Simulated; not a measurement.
Start of a relaxation of (Al,Ga)(P,As) alloy cell Al7Ga9As9P7 (zinc blende start), prepared with a machine-learned potential:

```
CELL_PARAMETERS angstrom
     -5.63328     5.63417     5.63314
      5.62589    -5.63421     5.62579
      5.63344     5.63437    -5.63318
ATOMIC_POSITIONS crystal
  Al 0.99215 0.25064 0.74293
  Ga 0.99725 0.48796 0.49774
  Al 0.99101 0.75090 0.24216
  Ga 0.25924 0.01133 0.75885
  Ga 0.00855 0.00103 0.00833
  Al 0.24262 0.25058 0.49172
  Ga 0.25749 0.49882 0.25693
  Al 0.50126 0.74889 0.74066
  Al 0.24186 0.74995 0.00250
  Ga 0.50790 0.00051 0.50818
  Al 0.49144 0.24956 0.24262
  Ga 0.75719 0.49962 0.75784
  Ga 0.50888 0.50192 0.00849
  Al 0.74245 0.75003 0.49140
  Ga 0.75688 0.99904 0.25740
  Ga 0.74279 0.25013 0.99220
  As 0.24953 0.49714 0.00003
  As 0.25131 0.74986 0.75138
  As 0.24948 0.99990 0.49803
  P  0.50257 0.25332 0.00167
  P  0.25001 0.24998 0.25003
  As 0.49962 0.49679 0.74949
  P  0.50043 0.74983 0.49747
  As 0.75193 0.00079 0.00115
  As 0.50272 0.00290 0.25251
  P  0.75001 0.24999 0.75053
  As 0.74847 0.50010 0.49944
  P  0.99787 0.75023 0.00045
  P  0.75003 0.75026 0.25016
  As 0.99776 0.99993 0.74977
  P  0.99885 0.24635 0.49880
  As 0.00046 0.50173 0.24913
```

Computed with PBE (plane waves to 420 eV, PAW). Spin–orbit coupling is left out. Its k-point mesh 3×3×3, Fermi–Dirac width 0.01 eV.

Held fixed: nothing of the cell; free forces relaxed under 0.03 eV/Å.

Problem. What does it relax into, and how much energy is released?

Solution. The energy falls by 0.151 eV, and the end has space group P1.

```
CELL_PARAMETERS angstrom
     -5.63538     5.63232     5.63540
      5.63284    -5.63205     5.63259
      5.63559     5.63226    -5.63513
ATOMIC_POSITIONS crystal
  Al 0.99470 0.25012 0.74549
  Ga 0.99760 0.49272 0.49784
  Al 0.99466 0.75028 0.24585
  Ga 0.25499 0.00733 0.75490
  Ga 0.00540 0.00085 0.00521
  Al 0.24537 0.25018 0.49470
  Ga 0.25439 0.49910 0.25440
  Al 0.50189 0.74971 0.74453
  Al 0.24509 0.75000 0.00242
  Ga 0.50518 0.00083 0.50540
  Al 0.49470 0.24983 0.24526
  Ga 0.75441 0.49912 0.75440
  Ga 0.50524 0.50124 0.00516
  Al 0.74613 0.75003 0.49492
  Ga 0.75386 0.99886 0.25397
  Ga 0.74577 0.25002 0.99508
  As 0.24916 0.49881 0.99996
  As 0.25111 0.75012 0.75117
  As 0.24943 0.00078 0.49833
  P  0.50153 0.25221 0.00157
  P  0.25087 0.24999 0.25074
  As 0.50000 0.49892 0.74925
  P  0.50177 0.75004 0.49929
  As 0.75089 0.00008 0.00007
  As 0.50037 0.00114 0.25113
  P  0.75062 0.24995 0.75044
  As 0.74752 0.49913 0.49859
  P  0.99932 0.74988 0.00158
  P  0.75066 0.74994 0.25069
  As 0.99839 0.00085 0.74950
  P  0.99950 0.24772 0.49959
  As 0.99949 0.50023 0.24860
```
